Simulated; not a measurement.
Starting geometry of a relaxation of a model of amorphous Al48O74H2 on fcc Al (001), as an ab initio quench left it, thermal displacements included (the thermostat lags, so the frame can be far hotter than the set 300 K). It is a model cell: composition and starting density were chosen by hand.

```
CELL_PARAMETERS angstrom
     11.43240     0.00000     0.00000
      0.00000    11.43240     0.00000
      0.00000     0.00000    19.32493
ATOMIC_POSITIONS crystal
  Al 0.15402 0.14551 0.98889
  Al 0.16925 0.38107 0.03617
  Al 0.15763 0.62440 0.03170
  Al 0.18416 0.87975 0.02781
  Al 0.41413 0.08936 0.96584
  Al 0.40102 0.38230 0.00155
  Al 0.39562 0.62187 0.02793
  Al 0.39786 0.87228 0.02198
  Al 0.64669 0.12143 0.02223
  Al 0.65609 0.36199 0.02812
  Al 0.64666 0.62837 0.00531
  Al 0.63561 0.88622 0.99897
  Al 0.88265 0.13400 0.00579
  Al 0.89637 0.36697 0.01357
  Al 0.91912 0.64130 0.00672
  Al 0.89516 0.87911 0.98583
  Al 0.02626 0.01134 0.10460
  Al 0.01695 0.25113 0.11060
  Al 0.00962 0.51312 0.11477
  Al 0.01256 0.78342 0.10243
  Al 0.27622 0.01162 0.15018
  Al 0.27411 0.26011 0.12911
  Al 0.27208 0.51717 0.13016
  Al 0.28479 0.77586 0.14514
  Al 0.53639 0.98729 0.11937
  Al 0.50695 0.22845 0.11430
  Al 0.51595 0.51078 0.11775
  Al 0.51813 0.74236 0.12074
  Al 0.77527 0.00643 0.10896
  Al 0.78327 0.23569 0.11620
  Al 0.78545 0.51102 0.09869
  Al 0.76003 0.76523 0.10573
  Al 0.14027 0.14174 0.21535
  Al 0.13835 0.40429 0.21645
  Al 0.12958 0.66851 0.22775
  Al 0.11562 0.89739 0.22231
  Al 0.41458 0.14745 0.22859
  Al 0.41753 0.40148 0.21678
  Al 0.40787 0.63909 0.24288
  Al 0.42216 0.90638 0.23017
  Al 0.65085 0.14469 0.21823
  Al 0.65480 0.38459 0.18308
  Al 0.65257 0.61804 0.20768
  Al 0.66326 0.87005 0.21859
  Al 0.90825 0.11556 0.20551
  Al 0.89081 0.37495 0.21425
  Al 0.88266 0.64363 0.19686
  Al 0.89059 0.88380 0.20342
  Al 0.03789 0.06320 0.34704
  Al 0.01223 0.31617 0.33158
  Al 0.92232 0.54459 0.31162
  Al 0.98740 0.77957 0.31956
  Al 0.26934 0.03214 0.32369
  Al 0.27777 0.31177 0.31795
  Al 0.20228 0.54173 0.34084
  Al 0.22524 0.79298 0.32862
  Al 0.57734 0.00696 0.31942
  Al 0.53708 0.23503 0.35249
  Al 0.42549 0.48968 0.35183
  Al 0.46171 0.79234 0.34849
  Al 0.81231 0.94951 0.32970
  Al 0.80159 0.19598 0.33158
  Al 0.65921 0.44801 0.31818
  Al 0.72005 0.72690 0.33561
  Al 0.35638 0.72923 0.67349
  Al 0.53724 0.31206 0.85621
  Al 0.31852 0.10350 0.58297
  Al 0.87894 0.80460 0.73974
  Al 0.40961 0.74490 0.49069
  Al 0.92154 0.03430 0.70978
  Al 0.93946 0.93659 0.55124
  Al 0.73359 0.92273 0.84759
  Al 0.18565 0.12594 0.74836
  Al 0.72071 0.43964 0.55866
  Al 0.72654 0.04470 0.45184
  Al 0.56924 0.05170 0.66063
  Al 0.49127 0.09241 0.82184
  Al 0.53614 0.54088 0.87742
  Al 0.00995 0.29579 0.87149
  Al 0.39593 0.24773 0.72470
  Al 0.12897 0.69057 0.69604
  Al 0.65614 0.85172 0.55768
  Al 0.21502 0.85763 0.56613
  Al 0.86194 0.59013 0.43844
  Al 0.78851 0.64662 0.86138
  Al 0.52538 0.25358 0.57681
  Al 0.75513 0.38198 0.80564
  Al 0.28236 0.96510 0.82767
  Al 0.03097 0.73150 0.85600
  Al 0.82253 0.53511 0.69773
  Al 0.60192 0.57982 0.43617
  Al 0.18181 0.13225 0.43737
  Al 0.58203 0.43443 0.70077
  Al 0.38551 0.30451 0.47953
  Al 0.53558 0.85358 0.72295
  Al 0.01060 0.02105 0.87174
  Al 0.44330 0.01347 0.46572
  Al 0.78389 0.15943 0.58980
  Al 0.06536 0.44042 0.63240
  Al 0.29422 0.65936 0.82277
  Al 0.11168 0.69464 0.47473
  Al 0.85242 0.32152 0.46226
  Al 0.09241 0.14586 0.60887
  Al 0.21343 0.41565 0.77448
  Al 0.46837 0.81392 0.86411
  Al 0.54370 0.61044 0.59566
  Al 0.90224 0.66926 0.58740
  Al 0.76396 0.16445 0.88151
  Al 0.92263 0.27994 0.70771
  Al 0.30703 0.46234 0.61818
  Al 0.07656 0.51848 0.91499
  Al 0.13771 0.40684 0.47281
  O  0.74110 0.39360 0.71719
  O  0.50836 0.23064 0.77792
  O  0.42095 0.15950 0.51375
  O  0.34225 0.95433 0.55410
  O  0.77843 0.19403 0.42727
  O  0.83003 0.15343 0.68212
  O  0.58341 0.44680 0.80982
  O  0.17779 0.12294 0.52871
  O  0.79352 0.45597 0.47062
  O  0.26963 0.65248 0.73438
  O  0.43269 0.33375 0.39512
  O  0.31616 0.81666 0.82483
  O  0.42013 0.40071 0.69912
  O  0.17718 0.44765 0.55924
  O  0.75574 0.86779 0.93877
  O  0.48243 0.41573 0.92077
  O  0.21951 0.79720 0.65217
  O  0.99687 0.02514 0.62009
  O  0.50709 0.82530 0.95379
  O  0.66460 0.60514 0.91414
  O  0.60453 0.53873 0.52727
  O  0.04746 0.62547 0.62741
  O  0.23645 0.29724 0.44821
  O  0.30770 0.06307 0.41642
  O  0.44456 0.19808 0.89766
  O  0.63033 0.90086 0.64521
  O  0.13640 0.54391 0.42951
  O  0.43907 0.85891 0.43486
  O  0.20057 0.45459 0.68679
  O  0.14171 0.00932 0.82028
  O  0.61801 0.37131 0.61396
  O  0.54130 0.75095 0.55126
  O  0.91872 0.64526 0.90951
  O  0.02679 0.28292 0.62865
  O  0.96389 0.65512 0.50330
  O  0.79750 0.29503 0.54623
  O  0.07027 0.87224 0.52634
  O  0.10781 0.40910 0.84009
  O  0.64095 0.13774 0.60344
  O  0.59807 0.83719 0.81494
  O  0.06852 0.16358 0.90233
  O  0.68861 0.29293 0.86830
  O  0.84434 0.69404 0.68119
  O  0.00806 0.86298 0.90717
  O  0.02205 0.73749 0.76151
  O  0.25066 0.26469 0.76138
  O  0.00400 0.33219 0.44108
  O  0.72817 0.67018 0.42643
  O  0.81781 0.81339 0.56190
  O  0.11996 0.76911 0.39512
  O  0.54057 0.09922 0.40031
  O  0.81141 0.78905 0.82143
  O  0.41989 0.98260 0.88313
  O  0.83115 0.52497 0.60274
  O  0.38188 0.60743 0.60923
  O  0.32823 0.06897 0.76579
  O  0.65182 0.05660 0.85563
  O  0.25240 0.73042 0.51578
  O  0.60580 0.97019 0.49888
  O  0.86402 0.04313 0.84357
  O  0.80937 0.54614 0.79935
  O  0.03352 0.15011 0.73245
  O  0.54103 0.01066 0.74471
  O  0.88624 0.28398 0.80693
  O  0.82893 0.04230 0.52840
  O  0.15150 0.63990 0.86962
  O  0.94942 0.43774 0.69661
  O  0.44769 0.65478 0.85391
  O  0.38855 0.34936 0.57104
  O  0.21255 0.12247 0.65258
  O  0.62086 0.57825 0.66765
  O  0.95565 0.39507 0.92997
  O  0.45079 0.62206 0.43291
  O  0.43274 0.15346 0.64133
  H  0.29463 0.49834 0.82236
  H  0.56668 0.29845 0.49316
```

Computed with PBE, scalar-relativistic without spin-orbit coupling (plane waves to 420 eV, PAW). Sampling: a 2×2×1 Γ-centred mesh; Fermi-Dirac width 0.1 eV; no spin polarisation. The cell may change along c alone.

Cut-offs for bonds: Al-Al 2.66 Å, Al-O 2.30 Å, Al-H 1.82 Å, O-O 1.58 Å, O-H 1.16 Å, H-H 0.90 Å. Two cations that share two anions don't count as bonded, nor two that share one unless they lie closer than Al-Al 2.59 Å.

**Question.** What does the relaxation do?

**Answer.** The energy falls by 63 meV/atom in 33 steps, and the largest force component goes from 2.82 to 0.012 eV/Å. The calculation finished and met its thresholds. The volume changes by +2.0 %, to 2576.2 Å³ (the energy change holds a step of up to some meV/atom where a fresh plane-wave basis is taken at the new cell). Stress components of up to 1.2 GPa stay. Mean coordination at one set of cut-offs (metal atoms count anions alone where O, N, F or Cl are present; crystal and film together): Al 2.00 to 2.03, O 3.03 to 3.07, H 1.00 to 1.50.

**Question.** Which 12 atoms move most, and how (Å, apart from the cell's own change and a common shift)?

**Answer.** 
| atom | dx | dy | dz |
|---|---|---|---|
| Al59 | -0.77 | 1.17 | 0.20 |
| Al42 | 0.43 | -0.25 | 1.09 |
| Al63 | -0.95 | 0.59 | 0.04 |
| Al54 | 0.31 | 0.58 | 0.63 |
| Al55 | -0.87 | -0.13 | 0.14 |
| Al4 | 0.24 | 0.62 | -0.39 |
| Al19 | 0.64 | -0.35 | 0.18 |
| Al26 | 0.56 | 0.27 | 0.41 |
| Al2 | 0.58 | -0.21 | -0.29 |
| Al34 | 0.51 | -0.29 | 0.33 |
| Al15 | 0.21 | -0.16 | 0.60 |
| Al35 | 0.49 | -0.43 | -0.04 |
